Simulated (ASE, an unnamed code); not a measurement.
A thermal frame of CoGa (CsCl type), cell Ga27Co27, begun in the crystal structure [in the CHGNet run: it stayed crystalline; mean temperature 306 K (target 300 K); density 8.72 g/cm³, volume +3 % from the start crystal's], from MD with the machine-learned potential CHGNet 0.3.0 in ASE at 300 K. Level of theory: PBE (plane waves, PAW; the unnamed code).

| Property | Result |
|---|---|
| plane-wave cutoff | 420 eV |
| k-points | one point, (1/4, 1/4, 1/4) |
| Fermi-Dirac width | 0.086 eV |
| spin | not polarised; no spin-orbit coupling |

A check of the k-sampling: on the last frame of the same run a denser mesh moved the PBE forces by 0.021 eV/Å rms, the static pressure by 0.02 GPa and the free energy by -1 meV/atom. CHGNet's forces on these frames are only 0.55 times the DFT ones, so the atoms are displaced more than DFT's own dynamics would at this temperature.

```
CELL_PARAMETERS angstrom
      8.71420     0.00000     0.00000
      0.00000     8.71420     0.00000
      0.00000     0.00000     8.71420
ATOMIC_POSITIONS crystal
  Ga 0.19953 0.15972 0.19738
  Co 0.04289 0.98725 0.04405
  Ga 0.20383 0.16716 0.52761
  Co 0.03467 0.00152 0.36071
  Ga 0.17389 0.16116 0.85571
  Co 0.03894 0.98757 0.67365
  Ga 0.20595 0.51346 0.19540
  Co 0.03295 0.32606 0.03628
  Ga 0.22067 0.51519 0.53572
  Co 0.04840 0.32822 0.35476
  Ga 0.20059 0.50944 0.86666
  Co 0.02531 0.33289 0.71030
  Ga 0.21961 0.82070 0.18152
  Co 0.04198 0.67328 0.04890
  Ga 0.20130 0.81491 0.53290
  Co 0.03033 0.66424 0.36380
  Ga 0.19136 0.83652 0.86637
  Co 0.03307 0.66715 0.71508
  Ga 0.51671 0.15484 0.16728
  Co 0.36606 0.99818 0.01239
  Ga 0.51236 0.15583 0.53614
  Co 0.36202 0.99511 0.36342
  Ga 0.50166 0.16772 0.84153
  Co 0.36055 0.98548 0.68885
  Ga 0.51934 0.48866 0.18608
  Co 0.34787 0.31815 0.02221
  Ga 0.53531 0.50232 0.53465
  Co 0.35991 0.33805 0.37446
  Ga 0.54230 0.49267 0.85234
  Co 0.33329 0.34261 0.69656
  Ga 0.55116 0.84721 0.18187
  Co 0.39164 0.66055 0.01326
  Ga 0.53832 0.83590 0.51742
  Co 0.36535 0.66656 0.34675
  Ga 0.53816 0.82891 0.85806
  Co 0.36640 0.67927 0.71183
  Ga 0.87197 0.17777 0.20041
  Co 0.69385 0.99685 0.99932
  Ga 0.87657 0.17086 0.51715
  Co 0.69825 0.01359 0.34508
  Ga 0.85319 0.16362 0.85113
  Co 0.69785 0.99612 0.67647
  Ga 0.85735 0.50329 0.18598
  Co 0.70261 0.31852 0.00390
  Ga 0.87804 0.47641 0.52283
  Co 0.67921 0.31290 0.36658
  Ga 0.87995 0.50614 0.87418
  Co 0.69631 0.31213 0.68767
  Ga 0.85394 0.82432 0.18664
  Co 0.68862 0.64982 0.02513
  Ga 0.87650 0.81964 0.51557
  Co 0.69650 0.66078 0.35765
  Ga 0.86195 0.85135 0.85645
  Co 0.70736 0.66272 0.70702
```

Problem. Give the forces on atoms 7, 8, 19, 25, 38, 41 (eV/Å), the static pressure (no kinetic part).

Solution. 
```tsv
atom	Fx Fy Fz
Ga7	-0.388 -1.382 -0.241
Co8	-0.007 0.481 -0.244
Ga19	1.009 0.876 1.277
Ga25	0.781 -0.429 0.418
Co38	0.050 0.766 1.155
Ga41	1.075 -0.412 0.003
```
static pressure (no kinetic part): -0.45 GPa
